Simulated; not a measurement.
Base system: LiNbO2 (space group P6_3/mmc, No. 194; a = 2.892 Å, c = 10.393 Å).

One thing is altered: every O is replaced by Se; the structure is relaxed again.

Levels (PAW): PBEsol (420 eV, no spin-orbit coupling); HSE06 (420 eV, spin-orbit coupling left out).

The geometry is relaxed with PBEsol.

* **PBEsol lowest conduction level above the VBM at special points**: K 1.28 eV; H 1.28 eV; M 1.72 eV; Γ 1.79 eV

Q: Predict the lowest conduction level above the VBM at special points from HSE06.

A: The lowest conduction level above the VBM at special points goes from K 1.28 eV; H 1.28 eV; M 1.72 eV; Γ 1.79 eV to K 1.65 eV; H 1.65 eV; M 2.45 eV; Γ 2.41 eV.

Single points use the geometry relaxed with PBEsol. The hybrid gap comes from the SCF mesh plus the semilocal run's edge points and a few special points and is an upper bound. The levels and masses belong to the bands next to the band gap. Stability against distortions was not tested. For LiNbSe2 in this form, whether it has been made was not checked.
